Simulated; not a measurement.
Al (fcc), Σ9 (114) [1-10] symmetric tilt. One Cu atom replaces one Al atom in a bicrystal of 34 atoms (one solute to 35 Å² of one boundary, a high coverage); atoms relaxed, cell held. Energies count from the site farthest from both boundaries, which lies only 3.9 Å away; negative means that the solute is drawn to the site. The cell is neutral. k-points: Γ-centred 3×11×2 mesh; occupations: Fermi-Dirac, 0.10 eV; spin polarisation not allowed. Scalar-relativistic, no spin-orbit coupling.

Sites tried, by distance from the nearest boundary plane (Å): 0.00, 0.00, 1.35, 1.38.

Q: Does Cu segregate by PBE run with an electronic-structure code, and with what energy at each site?

A: 0.00 Å: -0.05 eV; 0.00 Å: 0.78 eV; 1.35 Å: 0.06 eV; 1.38 Å: 0.33 eV. No site tried binds it by more than 0.05 eV.
